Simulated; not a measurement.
# Effect of F on a Cl site on LiCl

The parent structure is a 16-atom supercell of LiCl in the rock salt structure (space group Fm-3m, No. 225; a = 5.1123 Å) at its relaxed geometry.

Modification: one Cl atom is replaced by F, atoms relaxed at fixed cell, starting from a slightly rattled geometry.

Method: r2SCAN/PAW, spin-orbit coupling left out. Settings: 4×4×4 k-points, 0.01 eV Fermi–Dirac smearing.

* **Shift of the substituted atom off its lattice site**: 0.61 Å

In so small a cell the defect repeats every few ångströms: this is an ordered compound, not a dilute defect. The defect cell was run spin-polarised and ends with 0.0 μB, as expected for closed-shell Li⁺, Cl⁻ and F⁻ ions.
